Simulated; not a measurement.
System: CsCl-type AuZn (cubic form, which distorts at low temperature). Method: PBEsol (PAW).

Run with plane-wave cutoff 520 eV, 20×20×20 k mesh, Fermi–Dirac smearing of a width set by the program, scalar-relativistic PAW data made under PBE.

Computed at the level's own relaxed cell.

Hill averages of the elastic tensor: K = 142.3 GPa, G = 20.9 GPa. Volume 15.311 Å³/atom, mean atomic mass 131.188 u.

Question: Work out the density, the sound velocities of a polycrystal and the elastic Debye temperature at this level.

Answer: ρ = 1.66054 × 131.188/15.311 = 14.228 g/cm³. v_l = √[(K + 4G/3)/ρ] = 3.458 km/s and v_t = √(G/ρ) = 1.212 km/s. The mean follows from 3/v_m³ = 1/v_l³ + 2/v_t³: v_m = 1.378 km/s. Θ_D = (ħ/k_B) v_m (6π²/V)^(1/3) = 76.38 K Å s/km × 1.378 × 1.5697 Å⁻¹ = 165 K, counting all atoms of the cell.

Note: the crystal is so anisotropic that the Reuss and Voigt bounds on G lie at 7.0 and 34.9 GPa. The Hill mean, and the velocities and Debye temperature from it, are thus only rough. Symmetry holds this phase in the static calculation, where it need not be a minimum.
